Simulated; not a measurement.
# How the bulk modulus of SiO2 (P4₁2₁2, No. 92) moves with the method

No measured value is used here.

**Question.** Put these levels in order of the bulk modulus that they give for SiO2 (P4₁2₁2, No. 92), smallest first: LDA, PBE, PBEsol, r²SCAN.

**Answer.** LDA (11.1 GPa), PBEsol (13.0 GPa), r²SCAN (14.5 GPa), PBE (15.6 GPa)

Unless a cell is named, each level is at its own relaxed cell (LDA 14.00, PBE 15.31, PBEsol 14.80, r²SCAN 14.32 Å³/atom).

Each level is taken at its own relaxed cell. Cutoffs differ between the levels. The program's density-functional and Hartree–Fock values are scalar-relativistic unless marked +SOC, with PAW data made under PBE.
